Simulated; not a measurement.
Starting structure for a constructed model of the (111) surface of fcc Rh, a pseudomorphic layer of Co in the host's stacking (bottom of the slab: a bare face, its two planes held).

```yaml
crystal:
  lattice:
    - [2.70822, 0.00000, 0.00000]
    - [-1.35411, 2.34539, 0.00000]
    - [0.00000, 0.00000, 29.50000]
  atoms:
    - { symbol: Rh, position: [0.33333, 0.66667, 0.27324] }
    - { symbol: Rh, position: [0.66667, 0.33333, 0.34819] }
    - { symbol: Rh, position: [0.00000, 0.00000, 0.42315] }
    - { symbol: Rh, position: [0.33333, 0.66667, 0.49811] }
    - { symbol: Rh, position: [0.66667, 0.33333, 0.57307] }
    - { symbol: Rh, position: [0.00000, 0.00000, 0.64803] }
    - { symbol: Co, position: [0.33333, 0.66667, 0.72676] }
```

These are PBE (plane waves to 420 eV, PAW) values and carry that method's errors.

Slab: 7 atoms, 13.4 Å thick at the start with caps and adatoms (thin: gaps and levels are the slab's own); k 16x16x1, smearing 0.1 eV, dipole-corrected; 2 atoms held, the rest relaxed; start symmetry kept, larger cells not searched; spin-polarised, no spin-orbit, no U. Held atoms (counted from 1): 1, 2.

Problem. Which atoms move most when this structure relaxes, how far, and what energy is gained?

Solution. the energy falls by 0.24 eV. In PBE it is, or lies within 0.01 eV a 1x1 cell of, the lowest of the 2 structures of its composition computed so far; subsurface sites and larger cells were not tried. Moves over a fifth of the largest (Å, atoms counted from 1):

```csv
atom,Δx,Δy,Δz
Co7,0.00,0.00,-0.29
```

Path of the relaxation:

```
step  E − E_final (eV)  largest force component (eV/Å)
----  ----------------  ------------------------------
1                0.239                           1.198
2                0.010                           0.219
3                0.004                           0.124
4                0.000                           0.005
5                0.000                           0.005
```
